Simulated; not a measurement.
# BP: carrier doping

The reference is BP in the zinc blende structure (space group F-43m, No. 216).

```
CELL_PARAMETERS angstrom
      0.00000     2.27414     2.27414
      2.27414     0.00000     2.27414
      2.27414     2.27414     0.00000
ATOMIC_POSITIONS crystal
  P  0.75000 0.75000 0.75000
  B  0.00000 0.00000 0.00000
```

Carriers are added at fixed cell with a uniform background; the Fermi–Dirac width is that of 300 K.

Levels (PAW, earlier PAW set): PBE (420 eV, no spin-orbit coupling); r2SCAN (500 eV, no SOC).

The base cell above is that of PBE; each level relaxes its own structures.

| case | shift of the gap caused by the change, PBE | shift of the gap caused by the change, r2SCAN |
|---|---|---|
| electrons 7.0×10^20 cm⁻³ | -0.01 eV | -0.01 eV |
| electrons 1.5×10^21 cm⁻³ | -0.01 eV | -0.01 eV |
| electrons 2.0×10^21 cm⁻³ | -0.02 eV | ? |
| electrons 5.0×10^21 cm⁻³ | -0.04 eV | ? |
| holes 7.0×10^20 cm⁻³ | +0.01 eV | ? |
| holes 1.5×10^21 cm⁻³ | +0.02 eV | +0.02 eV |
| holes 2.0×10^21 cm⁻³ | +0.03 eV | +0.03 eV |
| holes 5.0×10^21 cm⁻³ | +0.08 eV | ? |

What belongs in the blanks?


- electrons 2.0×10^21 cm⁻³, shift of the gap caused by the change, r2SCAN: -0.01 eV
- electrons 5.0×10^21 cm⁻³, shift of the gap caused by the change, r2SCAN: -0.04 eV
- holes 7.0×10^20 cm⁻³, shift of the gap caused by the change, r2SCAN: +0.01 eV
- holes 5.0×10^21 cm⁻³, shift of the gap caused by the change, r2SCAN: +0.07 eV

As rounded here, the two levels differ by at most 0.01 eV. Near ties aside, they put the cases in the same order.

Carriers are added with a uniform compensating background; total energy and stress of such cells depend on the potential's zero and are not compared; many-body gap narrowing is missing at this level. Whether these cells are dynamically stable was not tested.
